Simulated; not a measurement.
**A computed series for Mg2Ge: response to strain**

Consider Mg2Ge in the anti-fluorite structure (space group Fm-3m, No. 225).

```
Mg2Ge
1.0
    0.00000     3.21062     3.21062
    3.21062     0.00000     3.21062
    3.21062     3.21062     0.00000
Ge Mg
1 2
Cartesian
  0.00000   0.00000   0.00000
  1.60531   1.60531   1.60531
  4.81594   4.81594   4.81594
```

Cartesian axes are those of the cell as printed.

Strains are applied to the cell and any free atomic positions relax.

Calculations: PBE, PAW, 420 eV (no SOC).

Candidates:
(a) uniaxial strain ε_xx = +2.00 %
(b) uniaxial strain ε_xx = −0.52 %
(c) strain tensor (xx, yy, zz, yz, xz, xy) = (+0.86, −1.56, +0.35, +0.71, −0.09, −1.27) %
(d) isotropic strain +2.69 %
(e) uniaxial strain ε_zz = −3.70 %

Notes on the quantities. energy relative to the base: free energy F.

Task: Order them by energy relative to the base, lowest first.

Result: (b) uniaxial strain ε_xx = −0.52 % (+0.2 meV/atom), (a) uniaxial strain ε_xx = +2.00 % (+2.9 meV/atom), (c) strain tensor (xx, yy, zz, yz, xz, xy) = (+0.86, −1.56, +0.35, +0.71, −0.09, −1.27) % (+4.4 meV/atom), (e) uniaxial strain ε_zz = −3.70 % (+11 meV/atom), (d) isotropic strain +2.69 % (+20 meV/atom)

A case with no gap was solved on a k-mesh chosen for an insulator, which is coarse for it. No phonon test of stability was made. The final runs are not spin-polarised.
